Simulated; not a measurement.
Seebeck coefficient (μV/K, mean over directions) of n-type AlP (F-43m) against carrier density, the program with r2SCAN with spin-orbit coupling, rigid bands. Computed gap 1.90 eV; densities at which minority carriers matter at this gap, or further valleys turn the trend, are left out. Conductivity mass 0.34 mₑ (harmonic mean over directions), N_c = 1.7e19 cm⁻³ at 300 K.

| electron density | 300 K | 500 K |
|---|---|---|
| 1e16 cm⁻³ | -854 | ? |
| 1e17 cm⁻³ | -656 | -723 |
| 1e18 cm⁻³ | -458 | -525 |
| 3e18 cm⁻³ | ? | ? |
| 1e19 cm⁻³ | -263 | -329 |
| 3e19 cm⁻³ | -177 | -238 |
| 1e20 cm⁻³ | -99 | -149 |
| 3e20 cm⁻³ | -53 | -86 |
| 1e21 cm⁻³ | -28 | -46 |

Q: What belongs in the gaps?

A: 
- 1e16 cm⁻³, 500 K: -922
- 3e18 cm⁻³, 300 K: -364
- 3e18 cm⁻³, 500 K: -431

Rigid bands with a gap fixed in temperature, one relaxation time for all states, no polarons or phonon drag, and whether or not such doping can be reached. Geometry: cell and atoms relaxed with PBEsol.
